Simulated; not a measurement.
AlB2-type TiB2 was calculated with PBEsol (PAW).

Numerical settings: plane-wave cutoff 520 eV, 24×24×20 k mesh (along the axes of the cell as run), Fermi–Dirac smearing 0.055 eV (set by the program), no spin polarisation, scalar-relativistic PAW data made under PBE.

Cell (measured lattice):

```cif
data_B2Ti
_chemical_formula_sum 'Ti1 B2'
_space_group_name_H-M_alt 'P 1'
_space_group_IT_number 1
_cell_length_a 3.02360
_cell_length_b 3.02360
_cell_length_c 3.22040
_cell_angle_alpha 90.000
_cell_angle_beta 90.000
_cell_angle_gamma 120.000
loop_
_space_group_symop_operation_xyz
  'x, y, z'
loop_
_atom_site_label
_atom_site_type_symbol
_atom_site_fract_x
_atom_site_fract_y
_atom_site_fract_z
_atom_site_occupancy
Ti1 Ti 0.00000 0.00000 0.00000 1
B1 B 0.66667 0.33333 0.50000 1
B2 B 0.33333 0.66667 0.50000 1
```

### Question
Give the computed Young modulus, elastic constant C11, Voigt–Reuss–Hill bulk modulus, elastic constant C66, Voigt–Reuss–Hill shear modulus (Hill average), elastic constant C12, elastic constant C13, elastic constant C33 and elastic constant C44.

### Answer

- Young modulus: 580 GPa
- elastic constant C11: 654 GPa
- Voigt–Reuss–Hill bulk modulus: 250 GPa
- elastic constant C66: 294 GPa
- Voigt–Reuss–Hill shear modulus (Hill average): 261 GPa
- elastic constant C12: 66.1 GPa
- elastic constant C13: 96.7 GPa
- elastic constant C33: 450 GPa
- elastic constant C44: 262 GPa

Measured, for comparison: elastic constant C11 660 GPa, elastic constant C12 48 GPa, elastic constant C13 93 GPa, elastic constant C33 432 GPa, elastic constant C44 260 GPa (temperature not stated, not corrected to a static lattice; as tabulated in Liu et al. (2023), arXiv:2002.00005). Computed (rounded) less measured: elastic constant C11 -0.9 %, elastic constant C12 +38 %, elastic constant C13 +4 %, elastic constant C33 +4 %, elastic constant C44 +0.8 %. The computed constants are for the measured cell, not for the smaller cell that PBEsol itself would relax to.

Note: the cell isn't this level's own, so it is under some stress, which shifts stiffness and frequencies.

Elastic constants are with the ions relaxed.

Computed values are for the static lattice.
